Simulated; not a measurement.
**Mn2B, response to strain**

Start from Mn₂B (space group I4/mcm, No. 140; non-magnetic).

```xyz
6
Lattice="-2.5053 2.5053 2.0312 2.5053 -2.5053 2.0312 2.5053 2.5053 -2.0312" Properties=species:S:1:pos:R:3 pbc="T T T"
Mn     0.7945     3.2998     0.0000
Mn     1.7108    -0.7945     2.0312
Mn     0.7945     1.7108     2.0312
Mn     1.7108     0.7945     0.0000
B      0.0000     0.0000     1.0156
B      0.0000     0.0000     3.0468
```

Cartesian axes are those of the cell as printed.

Strains are applied to the cell and any free atomic positions relax; under biaxial strain the out-of-plane vector relaxes too.

Calculations: PBEsol (PAW, spin-orbit coupling left out).

Notes on the quantities. energy relative to the base: free energy F; pressure: mean of the normal stresses, compression positive.

```csv
change,energy relative to the base,shortest interatomic distance,pressure
base,0 meV/atom,203.1 pm,0.0 GPa
"biaxial strain −2.68 %, plane normal [001], relaxed out of plane",+23 meV/atom,…,…
isotropic strain −2.42 %,+52 meV/atom,198.2 pm,…
isotropic strain −1.27 %,+14 meV/atom,200.5 pm,14.4 GPa
tensor shear ε_yz = +1.96 %,…,203.2 pm,0.5 GPa
```

**Question.** What belongs in the blanks?

**Answer.** 
- biaxial strain −2.68 %, plane normal [001], relaxed out of plane, shortest interatomic distance: 208.9 pm
- biaxial strain −2.68 %, plane normal [001], relaxed out of plane, pressure: 10.8 GPa
- isotropic strain −2.42 %, pressure: 29.7 GPa
- tensor shear ε_yz = +1.96 %, energy relative to the base: +9.7 meV/atom

Without a gap, meshes like the base's 15×15×15 leave anisotropic stresses uncertain by several tenths of a GPa, and small strain energies with them. No phonon test of stability was made. Starting moments died away, wholly or in part, for the base; another magnetic solution may exist. All final runs are without spin polarisation.
